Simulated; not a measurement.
Structures of equal composition on the (100) surface of rock-salt TiN: a layer of Ag, one atom over each N; a layer of Ag, one atom over each Ti. The slabs share one bottom face, and each structure is named by its start. These are constructed structures in small cells; real faces may alloy, dewet or reconstruct in larger ones, and not all known structures of the face are among them. Slabs of about 13 Å with all that they carry, Fermi-Dirac smearing of 0.1 eV. Bottom of the slabs: a bare face, its two planes held. Relaxed from the named starts with such symmetry as they have, on meshes of like density; energies extrapolated to zero smearing; no spin-orbit coupling, no U. Spin-polarised runs, if any, are marked in brackets, and their order is one that fits the cell; the others ran without spin.

Host crystal: rock-salt TiN, a metal or without a clear band gap (PBE).

Level of theory: PBE (plane waves to 420 eV, PAW).

Q: Rank these by energy per 1x1 cell (lowest first), as PBE gives it.

A: a layer of Ag, one atom over each N (0.000 eV), a layer of Ag, one atom over each Ti (0.080 eV)
